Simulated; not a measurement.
# BeTe, response to strain

Start from BeTe in the zinc blende structure (space group F-43m, No. 216; a = 5.6043 Å). Axes: x, y, z lie along the cube axes.

Strains are applied to the cell and any free atomic positions relax.

Calculations: PBEsol, PAW, 420 eV (scalar-relativistic without spin-orbit coupling).

Notes on the quantities. pressure: mean of the normal stresses, compression positive; energy relative to the base: free energy F.

```tsv
case	electron mass	shortest interatomic distance	pressure	energy relative to the base
base	1.4 mₑ along k, 0.25 mₑ across (at X)	2.427 Å	0.1 kbar	0 meV/atom
uniaxial strain ε_zz = −2.00 %	1.4 mₑ along k, 0.25 mₑ across (at X)	2.411 Å	12.7 kbar	+2.8 meV/atom
uniaxial strain ε_zz = −1.50 %	1.4 mₑ along k, 0.25 mₑ across (at X)	[?]	[?]	[?]
uniaxial strain ε_zz = −0.50 %	1.4 mₑ along k, 0.25 mₑ across (at X)	2.423 Å	3.1 kbar	+0.2 meV/atom
uniaxial strain ε_zz = +0.50 %	1.4 mₑ along k, 0.25 mₑ across (at X)	2.431 Å	-2.9 kbar	+0.2 meV/atom
uniaxial strain ε_zz = +1.00 %	1.5 mₑ along k, 0.25 mₑ across (at X)	2.435 Å	-5.8 kbar	+0.7 meV/atom
uniaxial strain ε_zz = +1.50 %	1.5 mₑ along k, 0.25 mₑ across (at X)	2.439 Å	-8.7 kbar	+1.5 meV/atom
uniaxial strain ε_zz = +2.00 %	1.5 mₑ along k, 0.25 mₑ across (at X)	2.443 Å	-11.4 kbar	+2.7 meV/atom
uniaxial strain ε_zz = +2.50 %	1.5 mₑ along k, 0.26 mₑ across (at X)	2.447 Å	-14.1 kbar	+4.2 meV/atom
uniaxial strain ε_zz = +3.00 %	1.5 mₑ along k, 0.26 mₑ across (at X)	2.451 Å	-16.8 kbar	+6.0 meV/atom
```

### Question
Complete the table.

### Answer

- uniaxial strain ε_zz = −1.50 %, shortest interatomic distance: 2.415 Å
- uniaxial strain ε_zz = −1.50 %, pressure: 9.5 kbar
- uniaxial strain ε_zz = −1.50 %, energy relative to the base: +1.6 meV/atom

With Te present, leaving out spin-orbit coupling can change the band edges. The levels and masses belong to the bands next to the band gap. Masses are band curvatures over ±0.01 Å⁻¹ around the edge. Along k means along the line from Γ to the band edge. No phonon test of stability was made.
